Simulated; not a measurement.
A bare Na wire along [110], 31 atoms a period, off equilibrium:

```
CELL_PARAMETERS angstrom
     23.00000     0.00000     0.00000
      0.00000    24.00000     0.00000
      0.00000     0.00000     5.93970
ATOMIC_POSITIONS crystal
  Na 0.24175 0.32500 0.00000
  Na 0.24175 0.41250 0.50000
  Na 0.24175 0.50000 0.00000
  Na 0.24175 0.58750 0.50000
  Na 0.24175 0.67500 0.00000
  Na 0.37088 0.23750 0.00000
  Na 0.37088 0.32500 0.50000
  Na 0.37088 0.41250 0.00000
  Na 0.37088 0.50000 0.50000
  Na 0.37088 0.58750 0.00000
  Na 0.37088 0.67500 0.50000
  Na 0.37088 0.76250 0.00000
  Na 0.50000 0.23750 0.50000
  Na 0.50000 0.32500 0.00000
  Na 0.50000 0.41250 0.50000
  Na 0.50000 0.50000 0.00000
  Na 0.50000 0.58750 0.50000
  Na 0.50000 0.67500 0.00000
  Na 0.50000 0.76250 0.50000
  Na 0.62912 0.23750 0.00000
  Na 0.62912 0.32500 0.50000
  Na 0.62912 0.41250 0.00000
  Na 0.62912 0.50000 0.50000
  Na 0.62912 0.58750 0.00000
  Na 0.62912 0.67500 0.50000
  Na 0.62912 0.76250 0.00000
  Na 0.75825 0.32500 0.00000
  Na 0.75825 0.41250 0.50000
  Na 0.75825 0.50000 0.00000
  Na 0.75825 0.58750 0.50000
  Na 0.75825 0.67500 0.00000
```

Computed with PBE (plane waves to 420 eV, PAW). Mesh 1×1×12. No spin polarisation. Isolated but for its images some 11 Å away. An idealised model, cut from the bulk lattice. Fermi–Dirac width 0.05 eV.

Problem. What forces act on the atoms (eV/Å, in the order given)?

Solution. 
| atom | Fx | Fy | Fz |
|---|---|---|---|
| Na1 | 0.077 | 0.035 | 0.000 |
| Na2 | 0.041 | 0.045 | 0.000 |
| Na3 | 0.024 | 0.000 | 0.000 |
| Na4 | 0.041 | -0.045 | 0.000 |
| Na5 | 0.077 | -0.035 | 0.000 |
| Na6 | 0.077 | 0.039 | 0.000 |
| Na7 | -0.046 | 0.002 | 0.000 |
| Na8 | -0.022 | -0.015 | 0.000 |
| Na9 | -0.019 | 0.000 | 0.000 |
| Na10 | -0.022 | 0.015 | 0.000 |
| Na11 | -0.046 | -0.002 | 0.000 |
| Na12 | 0.077 | -0.039 | 0.000 |
| Na13 | 0.000 | 0.011 | 0.000 |
| Na14 | 0.000 | 0.017 | 0.000 |
| Na15 | 0.000 | -0.025 | 0.000 |
| Na16 | 0.000 | 0.000 | 0.000 |
| Na17 | 0.000 | 0.025 | 0.000 |
| Na18 | 0.000 | -0.017 | 0.000 |
| Na19 | 0.000 | -0.011 | 0.000 |
| Na20 | -0.077 | 0.039 | 0.000 |
| Na21 | 0.046 | 0.002 | 0.000 |
| Na22 | 0.022 | -0.015 | 0.000 |
| Na23 | 0.019 | 0.000 | 0.000 |
| Na24 | 0.022 | 0.015 | 0.000 |
| Na25 | 0.046 | -0.002 | 0.000 |
| Na26 | -0.077 | -0.039 | 0.000 |
| Na27 | -0.077 | 0.035 | 0.000 |
| Na28 | -0.041 | 0.045 | 0.000 |
| Na29 | -0.024 | 0.000 | 0.000 |
| Na30 | -0.041 | -0.045 | 0.000 |
| Na31 | -0.077 | -0.035 | 0.000 |
